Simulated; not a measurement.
# How far to go with the k-point mesh: the (001) slab of Ru (cut from a parent of space group no. 194; 4 atoms in the cell)

```xyz
4
Lattice="2.7019 0.0000 0.0000 -1.3509 2.3399 0.0000 0.0000 0.0000 20.4007" Properties=species:S:1:pos:R:3 pbc="T T T"
Ru     1.3509     0.7800     7.0000
Ru     0.0000     1.5599     9.1336
Ru     1.3509     0.7800    11.2672
Ru     0.0000     1.5599    13.4007
```

Level of theory: PBE, PAW files (plane waves).

Base settings: basis.ecutwfc = 30.9 Ry; kpoints.mp_grid.grid = 13 13 1; hamiltonian.xc = pbe; hamiltonian.pseudopotentials = {kind: paw} (the program's default PAW files); scf.occupations.method = fermi_dirac; scf.occupations.width = 0.0073 Ry.

Only quantities that move along the ladder and can be compared are tabulated.

The count of work is k-points × plane waves × bands × iterations; it is no time. Core times come from one kind of shared machine, to one figure; runs under 30 s give none.

The starting cell has typed, rounded lattice constants, without a prior relaxation at this level. The slab is cut from that crystal, and its faces are unrelaxed. Its lattice was rescaled by up to half a per cent. Spin polarisation is off.

```csv
kpoints.mp_grid.grid,free energy less the last step's (meV/atom),largest difference of a force vector from the last step's (eV/Å),count of work / last,core time / last (rough)
3 3 1,651.47,0.837,0.024,–
4 4 1,-64.58,0.285,0.035,–
5 5 1,-60.31,0.186,0.039,–
6 6 1,11.99,0.187,0.050,–
7 7 1,5.70,0.223,0.063,–
9 9 1,-0.27,0.146,0.094,–
10 10 1,0.60,0.036,0.099,–
12 12 1,-1.34,0.038,0.13,–
13 13 1,-1.13,0.017,0.17,–
14 14 1,1.07,0.037,0.19,–
16 16 1,0.17,0.010,0.24,–
19 19 1,-0.09,0.014,0.31,–
22 22 1,-0.04,0.004,0.41,–
26 26 1,0.24,0.001,0.55,0.5
31 31 1,0.02,0.001,0.76,0.7
36 36 1,0.00,0.000,1.0,1
```

Coarsest kpoints.mp_grid.grid that holds the forces within 0.02 eV/Å of the last step, with all finer ones: 16 16 1, at 0.24 of the last step's count of work; the step before is off by 0.037 eV/Å.

Coarsest kpoints.mp_grid.grid that holds the free energy within 2 meV/atom of the last step, with all finer ones: 9 9 1, at 0.094 of the last step's count of work; the step before is off by 5.7 meV/atom.

Keys are those of the program.
